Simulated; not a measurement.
A computed series for Zr3N4: pressure series

Take Zr$_{3}$N$_{4}$ (space group I-43d, No. 220) as the base.

```
Zr3N4
1.0
   -3.39128     3.39128     3.39128
    3.39128    -3.39128     3.39128
    3.39128     3.39128    -3.39128
Zr N
6 8
Direct
  0.87500   0.12500   0.75000
  0.62500   0.37500   0.25000
  0.75000   0.87500   0.12500
  0.25000   0.62500   0.37500
  0.12500   0.75000   0.87500
  0.37500   0.25000   0.62500
  0.63394   0.63394   0.63394
  0.36606   0.50000   0.00000
  0.50000   0.00000   0.86606
  0.00000   0.36606   0.50000
  0.86606   0.50000   0.00000
  0.13394   0.13394   0.13394
  0.00000   0.86606   0.50000
  0.50000   0.00000   0.36606
```

Cell and atoms are relaxed at each pressure.

All numbers come from PBE, no spin-orbit coupling.

```tsv
pressure (GPa)	band gap (eV)
-2	0.69
-1	?
0	0.70
0.3	0.70
1.5	0.71
3	0.73
5	0.76
7.5	0.79
10	0.82
```

Question: Fit E_g = E₀ + αP + βP² to the rows shown and predict the withheld row.

Answer: Least squares on the printed values gives E₀ = 0.70 eV, α = 8.84 meV/GPa, β = 0.34 meV/GPa² (largest residual 0.01 eV); this predicts 0.69 eV, and the run gives 0.69 eV, in agreement.

Load acts through the strain it causes; cell and atoms are relaxed under it. Whether these cells are dynamically stable was not tested. Competing high-pressure phases were not computed.
